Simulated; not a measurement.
**A computed series for TiB2: alloy series**

Base system: TiB$_{2}$ (space group P6/mmm, No. 191; a = 3.032 Å, c = 3.224 Å).

The other end (x = 1) is HfB2 (space group P6/mmm, No. 191): 9.96 Å³/atom, gap zero.

Hf replaces a fraction x of Ti; each row is one arrangement (x, atoms in the cell, starting space group or random), fully relaxed.

Levels (PAW): PBE (420 eV, spin-orbit coupling left out); r2SCAN (500 eV, scalar-relativistic without spin-orbit coupling).

The base cell above is that of PBE; each level relaxes its own structures.

| case | volume per atom, PBE | volume per atom, r2SCAN |
|---|---|---|
| x(Hf) = 0.25, 12 atoms, P6/mmm | 8.95 Å³ | ___ |
| x(Hf) = 0.25, 12 atoms, Immm | 8.93 Å³ | 8.88 Å³ |
| x(Hf) = 0.333, 9 atoms, P6/mmm | 9.07 Å³ | ___ |
| x(Hf) = 0.5, 12 atoms, C2/m | 9.30 Å³ | 9.24 Å³ |
| x(Hf) = 0.75, 12 atoms, Pmmm | 9.64 Å³ | 9.57 Å³ |

Some entries are withheld; estimate them.


- x(Hf) = 0.25, 12 atoms, P6/mmm, volume per atom, r2SCAN: 8.89 Å³
- x(Hf) = 0.333, 9 atoms, P6/mmm, volume per atom, r2SCAN: 9.01 Å³

PBE lies above r2SCAN in every row, by 0.05 Å³ to 0.07 Å³. They put the cases in the same order.

Each cell is one ordered arrangement of few atoms, which overstates ordering effects compared with a random alloy. No phonon test of stability was made. All final runs are without spin polarisation.
